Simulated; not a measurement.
The complex Ag vacancy + Cu on the Ag site in fcc Ag (the Ag site; Ag 2.93 Å away) and its isolated parts, neutral cells.

The numbers are results of PBE, PAW (plane waves to 420 eV), not measurements. Cell and caveats: 32-site cell; 6×6×6 shifted k-points; no Hubbard U; not converged in cell size; the relaxation kept the symmetry of the starting site.

```tsv
defect	charge	E_f, elements as references (eV)
Ag vacancy	0	0.82
Cu on the Ag site	0	0.37
Ag vacancy + Cu on the Ag site	0	1.23
```

Binding energy, the parts less the complex: 0.82 + 0.37 − (1.23) = -0.04 eV, within the error of this cell, so no clear binding.
